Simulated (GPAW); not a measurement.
A self-consistent single point of BaLaB12 (P4/mmm, 14 atoms in the cell) with GPAW

Level of theory: LDA (Perdew-Wang 92), GPAW PAW datasets LDA (gpaw-data 1.0.1) (plane waves; GPAW).

Input:

```python
from ase import Atoms
from ase.units import GPa
from gpaw import GPAW

atoms = Atoms(['Ba', 'La', 'B', 'B', 'B', 'B', 'B', 'B', 'B', 'B', 'B', 'B', 'B', 'B'],
              cell=[[4.207700, 0.000000, 0.000000],
                    [0.000000, 4.207700, 0.000000],
                    [0.000000, 0.000000, 8.428850]],
              positions=[[0.000000, 0.000000, 0.000000],
                         [0.000000, 0.000000, 4.214425],
                         [0.851470, 2.103850, 2.143035],
                         [3.356230, 2.103850, 6.285815],
                         [2.103850, 0.851470, 2.143035],
                         [2.103850, 3.356230, 6.285815],
                         [3.356230, 2.103850, 2.143035],
                         [0.851470, 2.103850, 6.285815],
                         [2.103850, 3.356230, 2.143035],
                         [2.103850, 0.851470, 6.285815],
                         [2.103850, 2.103850, 3.380812],
                         [2.103850, 2.103850, 5.048038],
                         [2.103850, 2.103850, 7.554104],
                         [2.103850, 2.103850, 0.874746]],
              pbc=True)

calc = GPAW(mode={'name': 'pw', 'ecut': 950},
            xc='LDA',
            kpts=(5, 5, 3),
            occupations={'name': 'marzari-vanderbilt', 'width': 0.272},
            nbands=-22,
            convergence={'density': 1e-05},
            symmetry={'symmorphic': False, 'tolerance': 0.0005},
            maxiter=150)

atoms.calc = calc

energy = atoms.get_potential_energy()
print('Energy (eV):', round(energy, 6))
forces = atoms.get_forces()
print('Forces (eV/Ang):')
print(forces.round(5))
stress = atoms.get_stress()
print('Stress (GPa, Voigt):', (stress / GPa).round(4))
```

Output (repeated stretches shortened):

```
Input parameters:
  convergence: {density: 1e-05}
  kpts: [5 5 3]
  maxiter: 150
  mode: {ecut: 950,
         name: pw}
  nbands: -22
  occupations: {name: marzari-vanderbilt,
                width: 0.272}
  symmetry: {symmorphic: False,
             tolerance: 0.0005}

species:
  Ba:
    name: Barium
    Z: 56.0
    valence: 10
    core: 46
    charge: 0.0
    file: Ba.LDA.gz

    # Using partial waves for Ba as LCAO basis

  La:
    name: Lanthanum
    Z: 57.0
    valence: 11
    core: 46
    charge: 0.0
    file: La.LDA.gz

    # Using partial waves for La as LCAO basis

  B:
    name: Boron
    Z: 5.0
    valence: 3
    core: 2
    charge: 0.0
    file: B.LDA.gz

    # Using partial waves for B as LCAO basis

Reference energy: -459997.767872  # eV

Spin-paired calculation

Convergence criteria:
 Maximum [total energy] change in last 3 cyles: 0.0005 eV / valence electron
 Maximum integral of absolute [dens]ity change: 1e-05 electrons / valence electron
 Maximum integral of absolute [eigenst]ate change: 4e-08 eV^2 / valence electron
 Maximum number of scf [iter]ations: 150

Symmetries present (total): 16
Symmetries with fractional translations: 0
75 k-points: 5 x 5 x 3 Monkhorst-Pack grid
12 k-points in the irreducible part of the Brillouin zone
       k-points in crystal coordinates                weights
   0:     0.00000000    0.00000000    0.00000000          1/75
   1:     0.00000000    0.00000000    0.33333333          2/75
   2:     0.20000000    0.00000000    0.00000000          4/75
   3:     0.20000000    0.00000000    0.33333333          8/75
   4:     0.20000000    0.20000000    0.00000000          4/75
   5:     0.20000000    0.20000000    0.33333333          8/75
   6:     0.40000000    0.00000000    0.00000000          4/75
   7:     0.40000000    0.00000000    0.33333333          8/75
   8:     0.40000000    0.20000000    0.00000000          8/75
   9:     0.40000000    0.20000000    0.33333333         16/75
          ...
  11:     0.40000000    0.40000000    0.33333333          8/75

Wave functions: Plane wave expansion
  Cutoff energy: 950.000 eV
  Number of coefficients (min, max): 9881, 9950
  Pulay-stress correction: 0.000000 eV/Ang^3 (de/decut=0.000000)

Occupation numbers: Marzari-Vanderbilt:
  width: 0.2720  # eV

Eigensolver

Densities:
  Coarse grid: 30*30*60 grid
  Fine grid: 60*60*120 grid
  Total Charge: 0.000000

Density mixing:
  Method: separate
  Backend: pulay
  Linear mixing parameter: 0.05
  old densities: 5
  Damping of long wavelength oscillations: 50

Hamiltonian:
  XC and Coulomb potentials evaluated on a 60*60*120 grid
  External potential:
    NoExternalPotential

Number of atoms: 14
Number of atomic orbitals: 73
Number of bands in calculation: 50
Number of valence electrons: 57
Bands to converge: occupied

Density initialized from atomic densities
  50 bands from LCAO basis set

Atomic positions and initial magnetic moments

Positions:
   0 Ba     0.000000    0.000000    0.000000    ( 0.0000,  0.0000,  0.0000)
   1 La     0.000000    0.000000    4.214425    ( 0.0000,  0.0000,  0.0000)
   2 B      0.851470    2.103850    2.143035    ( 0.0000,  0.0000,  0.0000)
   3 B      3.356230    2.103850    6.285815    ( 0.0000,  0.0000,  0.0000)
   4 B      2.103850    0.851470    2.143035    ( 0.0000,  0.0000,  0.0000)
   5 B      2.103850    3.356230    6.285815    ( 0.0000,  0.0000,  0.0000)
   6 B      3.356230    2.103850    2.143035    ( 0.0000,  0.0000,  0.0000)
   7 B      0.851470    2.103850    6.285815    ( 0.0000,  0.0000,  0.0000)
   8 B      2.103850    3.356230    2.143035    ( 0.0000,  0.0000,  0.0000)
   9 B      2.103850    0.851470    6.285815    ( 0.0000,  0.0000,  0.0000)
  10 B      2.103850    2.103850    3.380812    ( 0.0000,  0.0000,  0.0000)
  11 B      2.103850    2.103850    5.048038    ( 0.0000,  0.0000,  0.0000)
  12 B      2.103850    2.103850    7.554104    ( 0.0000,  0.0000,  0.0000)
  13 B      2.103850    2.103850    0.874746    ( 0.0000,  0.0000,  0.0000)

Unit cell:
           periodic     x           y           z      points  spacing
  1. axis:    yes    4.207700    0.000000    0.000000    30     0.1403
  2. axis:    yes    0.000000    4.207700    0.000000    30     0.1403
  3. axis:    yes    0.000000    0.000000    8.428850    60     0.1405

  Lengths:   4.207700   4.207700   8.428850
  Angles:   90.000000  90.000000  90.000000

Effective grid spacing dv^(1/3) = 0.1403

     iter     time        total  log10-change:
                         energy   eigst   dens
iter:   1 --:--:--  -113.179583
iter:   2 --:--:--  -111.288362   -1.01  -0.80
iter:   3 --:--:--  -106.724417   -0.36  -0.84
iter:   4 --:--:--  -104.619204   -1.79  -1.15
iter:   5 --:--:--  -104.412397   -2.16  -1.43
iter:   6 --:--:--  -104.462179   -2.07  -1.49
iter:   7 --:--:--  -104.357755   -2.40  -1.66
iter:   8 --:--:--  -104.372991   -3.32  -2.05
iter:   9 --:--:--  -104.372039c  -2.86  -2.18
iter:  10 --:--:--  -104.355159c  -3.07  -2.23
iter:  11 --:--:--  -104.353185c  -4.57  -2.59
iter:  12 --:--:--  -104.353029c  -5.23  -2.72
iter:  13 --:--:--  -104.352853c  -4.44  -2.78
iter:  14 --:--:--  -104.352526c  -5.13  -3.08
iter:  15 --:--:--  -104.352515c  -6.09  -3.35
iter:  16 --:--:--  -104.352498c  -6.04  -3.39
iter:  17 --:--:--  -104.352484c  -6.62  -3.57
iter:  18 --:--:--  -104.352466c  -6.06  -3.61
iter:  19 --:--:--  -104.352468c  -6.49  -4.03
iter:  20 --:--:--  -104.352464c  -7.11  -4.00
iter:  21 --:--:--  -104.352462c  -7.48c -4.25
iter:  22 --:--:--  -104.352462c  -8.57c -4.45
iter:  23 --:--:--  -104.352462c  -8.22c -4.47
iter:  24 --:--:--  -104.352462c  -9.33c -4.87
iter:  25 --:--:--  -104.352462c  -8.66c -4.92
iter:  26 --:--:--  -104.352462c  -9.25c -5.05c

Converged after 26 iterations.

Dipole moment: (-0.000000, -0.000000, -0.000000) |e|*Ang

Energy contributions relative to reference atoms: (reference = -459997.767872)

Kinetic:        +85.721027
Potential:      -68.301507
External:        +0.000000
XC:            -121.260517
Entropy (-ST):   +0.006407
Local:           -0.517872
SIC:             +0.000000
--------------------------
Free energy:   -104.352462
Extrapolated:  -104.352462

Showing only first 2 kpts
 Kpt  Band  Eigenvalues  Occupancy
  0    26      8.27330    2.00000
  0    27      8.27330    2.00000
  0    28      8.62062    2.00018
  0    29     10.53307    0.00000

  1    26      8.32513    2.00000
  1    27      8.41954    2.00000
  1    28      8.52609    2.00002
  1    29      9.65819    0.49014

Fermi level: 9.58892

No gap
No difference between direct/indirect transitions
Energy (eV): -104.352462

Forces in eV/Ang:
  0 Ba    0.00000    0.00000    0.00000
  1 La    0.00000    0.00000    0.00000
  2 B     0.12602    0.00000    0.00752
  3 B    -0.12602    0.00000   -0.00752
  4 B     0.00000    0.12602    0.00752
  5 B     0.00000   -0.12602   -0.00752
  6 B    -0.12602    0.00000    0.00752
  7 B     0.12602    0.00000   -0.00752
  8 B     0.00000   -0.12602    0.00752
  9 B     0.00000    0.12602   -0.00752
 10 B     0.00000    0.00000   -0.13954
 11 B     0.00000    0.00000    0.13954
 12 B     0.00000    0.00000   -0.05012
 13 B     0.00000    0.00000    0.05012

Stress tensor:
     0.043145     0.000000     0.000000
     0.000000     0.043145     0.000000
     0.000000     0.000000     0.044244
Stress (GPa, Voigt): [6.9126 6.9126 7.0886 0.     0.     0.    ]
```

The run converged in 26 iterations. GPAW prints stress with tension positive.

The starting cell comes from a database of computed structures (which also holds hypothetical and non-ambient phases and stackings), without a prior relaxation at this level.

Cost on one core of a shared machine: roughly 3 min.
